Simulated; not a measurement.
Consider ZnSe in the zinc blende structure (space group F-43m, No. 216; a = 5.733 Å).

(Cell as relaxed with PBE.)

Levels (PAW): PBE (420 eV, no spin-orbit coupling); r2SCAN (500 eV, no SOC).

Each level relaxes its own structure.

```
base                         PBE       r2SCAN
-------------------  -----------  -----------
volume per atom         23.55 Å³     22.73 Å³
lattice parameter a  10.834 bohr  10.706 bohr
band gap                 1.15 eV      1.87 eV
```

The change: hydrostatic tension (pressure −2 GPa).

| quantity | PBE | r2SCAN |
|---|---|---|
| valley order (the lowest conduction-band minima on the path, energy above the VBM, named in the base's zone) | Γ 1.01 eV; L along ⟨111⟩ 2.42 eV | … |
| volume per atom | 24.47 Å³ | … |

### Question
Given the PBE results, estimate those of r2SCAN.

### Answer

- valley order (the lowest conduction-band minima on the path, energy above the VBM, named in the base's zone), r2SCAN: Γ 1.73 eV; L along ⟨111⟩ 2.99 eV; X along ⟨100⟩ 3.41 eV
- volume per atom, r2SCAN: 23.49 Å³

Both put Γ lowest and L next (no X valley is listed for PBE); PBE's volume per atom lies 0.985 Å³ above r2SCAN's (4.2 %). Neither level is exact; r2SCAN is the comparison here, not a measurement.

Load acts through the strain it causes; cell and atoms are relaxed under it. Gaps are Kohn–Sham eigenvalue differences; semilocal functionals usually give less than the measured gap. Stability against distortions was not tested.
